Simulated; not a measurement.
```
CELL_PARAMETERS angstrom
      4.39963     0.00000     0.00000
      0.00000     6.20110     0.00000
      0.00000     0.00000    21.90476
ATOMIC_POSITIONS crystal
  Ga 0.00000 0.98632 0.99816
  Sb 0.50000 0.23554 0.00157
  Ga 0.50000 0.48495 0.10157
  Sb 0.00000 0.73517 0.09895
  Ga 0.00000 0.98505 0.19943
  Sb 0.50000 0.23533 0.20171
  Ga 0.50000 0.48505 0.30222
  Sb 0.00000 0.73533 0.29994
  Ga 0.00000 0.98495 0.40008
  Sb 0.50000 0.23517 0.40269
  Ga 0.50000 0.48632 0.50348
  Sb 0.00000 0.73554 0.50008
  In 0.00000 0.02084 0.60286
  As 0.50000 0.27029 0.59962
  In 0.50000 0.52423 0.69923
  As 0.00000 0.77229 0.70273
  In 0.00000 0.02423 0.80241
  As 0.50000 0.27229 0.79892
  In 0.50000 0.52084 0.89879
  As 0.00000 0.77029 0.90202
```

Level of theory: PBE (plane waves to 420 eV, PAW). Spin–orbit coupling is left out; with elements this heavy it can move edges by tenths of an eV. Its k-point mesh 7×5×2, Fermi–Dirac width 0.01 eV.

Question: This cell holds two materials in layers. Name them, and give its gap.

Answer: A (110) superlattice of 6 layers of GaSb and 4 of InAs (both in the zinc blende type), in-plane lattice that of GaSb; the cell holds Ga6Sb6In4As4; the substrate's cell, relaxed on its own mesh, departs from cubic by 0.3 %.
- strain of bulk InAs held on this lattice, in plane and along the normal: +0.57 and +0.23 %, then -0.22 %
- PBE gap of the superlattice over the mesh and listed points off it: under 0.05 eV, a closing that PBE's small gaps can cause
- band offsets: not given, since the middle of a layer isn't like its bulk (the averaged potential bends, or planes rumple or pair)
